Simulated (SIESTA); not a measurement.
# SIESTA run on Rb2Te (Fm-3m, 3 atoms in the cell): self-consistent single point

Level of theory: LDA PW92, numerical atomic orbitals DZP, PseudoDojo LDA standard norm-conserving potentials (rewritten from UPF to PSML) in SIESTA.

This input was run:

```
# files in the folder: Rb.psml Te.psml (PseudoDojo LDA standard)
SystemName  Rb2Te
SystemLabel rb2te

NumberOfAtoms                3
NumberOfSpecies              2
%block ChemicalSpeciesLabel
  1 37 Rb
  2 52 Te
%endblock ChemicalSpeciesLabel
LatticeConstant              1.0 Bohr
%block LatticeVectors
     0.000000000    8.090115961    8.090115961
     8.090115961    0.000000000    8.090115961
     8.090115961    8.090115961    0.000000000
%endblock LatticeVectors
AtomicCoordinatesFormat      Ang
%block AtomicCoordinatesAndAtomicSpecies
     2.140552500    2.140552500    2.140552500  1
     6.421657500    6.421657500    6.421657500  1
     0.000000000    0.000000000    0.000000000  2
%endblock AtomicCoordinatesAndAtomicSpecies

XC.functional                LDA
XC.authors                   PW92
PAO.BasisSize                DZP
PAO.EnergyShift              0.01 Ry
MeshCutoff                   400 Ry
%block kgrid.MonkhorstPack
    6   0   0  0.0
    0   6   0  0.0
    0   0   6  0.0
%endblock kgrid.MonkhorstPack
OccupationFunction           FD
ElectronicTemperature        232.09 K

MaxSCFIterations             150
SCF.Mixer.Method             Pulay
SCF.Mixer.Weight             0.2
SCF.Mixer.History            6
SCF.DM.Tolerance             1.0E-04
Diag.ParallelOverK           true
WriteForces                  true
```

Output, abridged:

```
reinit: Reading from file input.fdf

reinit: System Name: Rb2Te
reinit: System Label: rb2te

coor:   Atomic-coordinates input format  =     Cartesian coordinates
coor:                                          (in Angstroms)

siesta: Atomic coordinates (Bohr) and species
siesta:      4.04506   4.04506   4.04506  1        1
siesta:     12.13517  12.13517  12.13517  1        2
siesta:      0.00000   0.00000   0.00000  2        3

siesta: System type = bulk

initatomlists: Number of atoms, orbitals, and projectors:      3    36    69

siesta: ******************** Simulation parameters ****************************
redata: Spin configuration                          = none
redata: Time-Reversal Symmetry                      = T
redata: Number of Atomic Species                    =        2
redata: Mesh Cutoff                                 =   400.0000 Ry
redata: Net charge of the system                    =     0.0000 |e|
redata: Min. number of SCF Iter                     =        0
redata: Max. number of SCF Iter                     =      150
redata: SCF convergence failure will abort job
redata: SCF mix quantity                            = Hamiltonian
redata: Mix DM or H after convergence               =   F
redata: Recompute H after scf cycle                 =   F
redata: Mix DM in first SCF step                    =   T
redata: No kicks to SCF
redata: DM Mixing Weight for Kicks                  =     0.5000
redata: Require Harris convergence for SCF          =   F
redata: Harris energy tolerance for SCF             =     0.000100 eV
redata: Require DM convergence for SCF              =   T
redata: DM tolerance for SCF                        =     0.000100
redata: Require EDM convergence for SCF             =   F
redata: EDM tolerance for SCF                       =     0.001000 eV
redata: Require H convergence for SCF               =   T
redata: Hamiltonian tolerance for SCF               =     0.001000 eV
redata: Require (free) Energy convergence for SCF   =   F
redata: (free) Energy tolerance for SCF             =     0.000100 eV
redata: Using DFT-D3 dispersion                     =   F
redata: Using Saved Data (generic)                  =   F
redata: Method of Calculation                       = Diagonalization
redata: Electronic Temperature                      =   232.0900 K
redata: Number of TDED substeps                     =        3
redata: Dynamics option                             = Single-point calculation
redata: Save all siesta data in one NC              =   F
redata: ***********************************************************************

%block SCF.Mixers
  Pulay
%endblock SCF.Mixers

%block SCF.Mixer.Pulay
  # Mixing method
  method pulay
  variant stable

  # Mixing options
  weight 0.2000
  weight.linear 0.2000
  history 6
%endblock SCF.Mixer.Pulay

DM_history_depth set to one: no extrapolation allowed by default for geometry relaxation
Size of DM history Fstack: 1
Total number of electrons:    34.000000
Total ionic charge:    34.000000

* ProcessorY, Blocksize:    1  37

* Orbital distribution balance (max,min):    36    36

k-point displ. along   1 input, could be:     0.00    0.50
k-point displ. along   2 input, could be:     0.00    0.50
k-point displ. along   3 input, could be:     0.00    0.50
 Kpoints in:          144 . Kpoints trimmed:          132

siesta: k-grid: Number of k-points = 132
siesta: k-points from Monkhorst-Pack grid
siesta: k-cutoff (effective) =    18.163 Ang
siesta: k-point supercell and displacements
siesta: k-grid:     6     0     0      0.000
siesta: k-grid:     0     6     0      0.000
siesta: k-grid:     0     0     6      0.000

diag: Algorithm                                     = D&C
diag: Parallel over k                               =   F
diag: Use parallel 2D distribution                  =   F
diag: Parallel block-size                           = 37
diag: Parallel distribution                         =     1 x     1
diag: Used triangular part                          = Lower
diag: Absolute tolerance                            =  0.100E-15
diag: Orthogonalization factor                      =  0.100E-05
diag: Memory factor                                 =  1.0000

superc: Internal auxiliary supercell:     5 x     5 x     5  =     125
superc: Number of atoms, orbitals, and projectors:    375   4500   8625

                        Single-point calculation

superc: Internal auxiliary supercell:     5 x     5 x     5  =     125
superc: Number of atoms, orbitals, and projectors:    375   4500   8625

outcell: Unit cell vectors (Ang):
        0.000000    4.281105    4.281105
        4.281105    0.000000    4.281105
        4.281105    4.281105    0.000000

outcell: Cell vector modules (Ang)   :    6.054397    6.054397    6.054397
outcell: Cell angles (23,13,12) (deg):     60.0000     60.0000     60.0000
outcell: Cell volume (Ang**3)        :    156.9270
new_DM -- step:     1
Initializing Density Matrix...

Attempting to read DM from file... Failed...
DM filled with atomic data:

InitMesh: MESH = 60 x 60 x 60 = 216000
InitMesh: Mesh cutoff (required, used) =   400.000   407.150 Ry

stepf: Fermi-Dirac step function

        iscf     Eharris(eV)        E_KS(eV)     FreeEng(eV)     dDmax    Ef(eV) dHmax(eV)
   scf:    1    -4321.303892    -4319.803550    -4319.803550  0.559761 -4.952595  2.863150
   scf:    2    -4320.565620    -4320.213129    -4320.213129  0.035232 -4.635581  1.809085
   scf:    3    -4320.553022    -4320.429836    -4320.429836  0.042552 -4.437342  0.791771
   scf:    4    -4320.446337    -4320.441749    -4320.441749  0.045543 -4.424471  0.417896
   scf:    5    -4320.446124    -4320.444047    -4320.444047  0.002782 -4.377366  0.288308
   scf:    6    -4320.447786    -4320.446498    -4320.446498  0.006354 -4.293450  0.027950
   scf:    7    -4320.446536    -4320.446520    -4320.446520  0.000537 -4.286630  0.008448
   scf:    8    -4320.446524    -4320.446523    -4320.446523  0.000255 -4.283501  0.000072
   scf:    9    -4320.446523    -4320.446523    -4320.446523  0.000002 -4.283504  0.000039

SCF Convergence by DM+H criterion
max |DM_out - DM_in|         :     0.0000016182
max |H_out - H_in|      (eV) :     0.0000386054
SCF cycle converged after 9 iterations

Using DM_out to compute the final energy and forces

siesta: E_KS(eV) =            -4320.4465

siesta: E_KS - E_eggbox =     -4320.4465

siesta: Atomic forces (eV/Ang):
     1    0.000000    0.000000    0.000000
     2   -0.000000   -0.000000   -0.000000
     3    0.000000    0.000000    0.000000
   Tot   -0.000000   -0.000000   -0.000000
   Max    0.000000
   Res    0.000000    sqrt( Sum f_i^2 / 3N )
   Max    0.000000    constrained

Stress tensor Voigt[x,y,z,yz,xz,xy] (kbar):       12.77       12.77       12.77        0.00        0.00        0.00
(Free)E + p*V (eV/cell)    -4321.6977
Target enthalpy (eV/cell)    -4320.4465

siesta: Program's energy decomposition (eV):
siesta: Ebs     =      -763.223245
siesta: Eions   =      4662.791818
siesta: Ena     =       273.070306
siesta: Ekin    =      1938.039415
siesta: Enl     =      -846.392405
siesta: Eso     =         0.000000
siesta: Edftu   =         0.000000
siesta: DEna    =        17.040491
siesta: DUscf   =         0.922009
siesta: DUext   =         0.000000
siesta: Ex      =      -947.980832
siesta: Ec      =       -92.353687
siesta: Exc     =     -1040.334519
siesta: Eharris =     -4320.446523
siesta: Etot    =     -4320.446523
siesta: FreeEng =     -4320.446523

siesta: Stress tensor (static) (eV/Ang**3):
siesta:     0.007973    0.000000    0.000000
siesta:     0.000000    0.007973    0.000000
siesta:     0.000000    0.000000    0.007973

siesta: Cell volume =        156.926986 Ang**3

siesta: Pressure (static):
siesta:                Solid            Molecule  Units
siesta:          -0.00008684         -0.00008684  Ry/Bohr**3
siesta:          -0.00797320         -0.00797320  eV/Ang**3
siesta:         -12.77446802        -12.77446722  kBar
```

The run converged in 9 iterations.

The starting cell comes from a database of computed structures (which also holds hypothetical and non-ambient phases and stackings), without a prior relaxation at this level. Values carry the incompleteness of an atom-centred basis.
